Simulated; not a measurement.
A run: MoSi2 with a change (uniaxial strain ε_xx = +2.50 %); plane-wave PAW DFT at the PBE level (420 eV), no spin-orbit coupling.

Input:

Input:
```yaml
crystal:
  lattice:
    - [-1.6485959975, 1.608386339, 3.9372866921]
    - [1.6485959975, -1.608386339, 3.9372866921]
    - [1.6485959975, 1.608386339, -3.9372866921]
  atoms:
    - { symbol: Si, position: [0.6649238322, 0.6649238322, 0] }
    - { symbol: Si, position: [0.3350761678, 0.3350761678, 0] }
    - { symbol: Mo, position: [0, 0, 0] }
basis: { ecutwfc: 420, ecutrho_ratio: 4, xc_grid: 2, fft_grid_basis: typed }
kpoints: { mp_grid: { grid: [25, 25, 25] } }
hamiltonian:
  xc: pbe
  dispersion: none
  pseudopotentials: { kind: paw }
scf: { occupations: { method: fermi_dirac, width: 0.1 }, convergence: { dr2_threshold: 0.0000000003 } }
relax: { f_tol: 0.005, max_steps: 50 }
output: { forces: true, stress: true }
checkpoint: { write: state.ck, write_every: 1000 }
```

Output (explanatory and most iteration lines left out):

```
Relaxation: its limit of steps is 50 (relax.max_steps)
Pseudopotential: Si, paw, valence charge 4
Pseudopotential: Mo, paw, valence charge 14
Crystal: 3 atoms, lattice volume = 41.760 Å³
Basis set: ecut = 420 eV, 825 PW (Γ), exchange–correlation on 64×64×64 points (8 copies of the dense FFT grid, shifted against one another)
Bands: 15, of which v1, the nominal top of the filled ones, is band 11 counted from 1 (10 counted from 0)
Symmetry: 8 space group operations
Space group: Immm (ITA 71), of the structure as read, at distance tolerance 3.5e-5 Å
k-points: 2197 of 15625
Functional: x = pbe(κ = 0.804, μ = 0.2195149727645171), c = pbe(β = 0.06672455060314922)
SCF iter   1: F=—  HF=-6229.100689 eV  |F-HF|=—  |Δ(HF+E_count)|=         —  Δρ=4.13e-3  dr2=5.87e-3  ethr=1.77e-3  ⟨swp⟩=5.1  Hψ=185855  notcnv=0
SCF iter   2: F=—  HF=-6229.100238 eV  |F-HF|=—  |Δ(HF+E_count)|=   4.51e-4  Δρ=2.17e-3  dr2=1.51e-3  ethr=2.67e-5  ⟨swp⟩=1.4  Hψ=51819  notcnv=0
SCF 1 converged in 7 iterations: F = -6229.100076 eV  dr2 = 1.25e-10
relax step   1: F+E_penalty+E_count = -6229.10007601 eV  Δ(F+E_penalty+E_count) = +0.000e0 eV  max|allowed force component| = 4.305e-2 eV/Å  Δτ_max = 0.0000 Å  (7 SCF iters, accepted)
Crystal: 3 atoms, lattice volume = 41.760 Å³
SCF iter   1: F=—  HF=-6229.100178 eV  |F-HF|=—  |Δ(HF+E_count)|=         —  Δρ=1.54e-4  dr2=1.75e-5  ethr=7.83e-8  ⟨swp⟩=2.0  Hψ=129216  notcnv=0
SCF iter   2: F=—  HF=-6229.100178 eV  |F-HF|=—  |Δ(HF+E_count)|=   7.13e-7  Δρ=8.44e-5  dr2=5.02e-6  ethr=7.83e-8  ⟨swp⟩=1.0  Hψ=33162  notcnv=0
SCF 2 converged in 5 iterations: F = -6229.100177 eV  dr2 = 2.80e-10
relax step   2: F+E_penalty+E_count = -6229.10017698 eV  Δ(F+E_penalty+E_count) = -1.010e-4 eV  max|allowed force component| = 6.407e-3 eV/Å  Δτ_max = 0.0020 Å  (5 SCF iters, accepted)
Crystal: 3 atoms, lattice volume = 41.760 Å³
SCF iter   1: F=—  HF=-6229.100176 eV  |F-HF|=—  |Δ(HF+E_count)|=         —  Δρ=2.69e-5  dr2=5.42e-7  ethr=2.42e-8  ⟨swp⟩=2.3  Hψ=83921  notcnv=0
SCF iter   2: F=—  HF=-6229.100179 eV  |F-HF|=—  |Δ(HF+E_count)|=   3.13e-6  Δρ=1.46e-5  dr2=1.53e-7  ethr=2.46e-9  ⟨swp⟩=1.0  Hψ=50531  notcnv=0
SCF 3 converged in 4 iterations: F = -6229.100179 eV  dr2 = 2.18e-10
relax step   3: F+E_penalty+E_count = -6229.10017925 eV  Δ(F+E_penalty+E_count) = -2.276e-6 eV  max|allowed force component| = 1.161e-5 eV/Å  Δτ_max = 0.0004 Å  (4 SCF iters, accepted)
SCF converged after 4 iterations
Free energy (F): -6229.100179 eV
Internal energy: -6229.089394 eV  (E = F + TS)
E sigma→0 (E₀):  -6229.094787 eV
Entropy (-TS):   -0.010785 eV (-3.595 meV/atom)
Fermi energy:    15.259223 eV
--- Forces (eV/Å), atoms counted from 1 ---
  atom   1  Si     0.00000000     0.00000000     0.00001161
  atom   2  Si     0.00000000     0.00000000    -0.00001161
  atom   3  Mo     0.00000000     0.00000000     0.00000000
--- Stress (GPa, compression-positive) ---
       -9.081709       0.000000       0.000000
        0.000000      -2.543318       0.000000
        0.000000       0.000000      -2.017728
  P = ⅓ Tr σ = -4.5476 GPa (-45.476 kbar)
--- Relaxed structure (3 steps of the walk, 3 accepted, 0 SCFs on fresh bases) ---
  atoms:
    - { symbol: Si, position: [0.6646194818769595, 0.6646194818769595, 0.0] }
    - { symbol: Si, position: [0.3353805181230404, 0.3353805181230404, 0.0] }
    - { symbol: Mo, position: [2.2947320859754138e-21, 2.2947320859754138e-21, 0.0] }
```

No phonon test of stability was made. All final runs are without spin polarisation. The cell was made from MoSi2 (space group I4/mmm, No. 139) by this change: uniaxial strain ε_xx = +2.50 %.
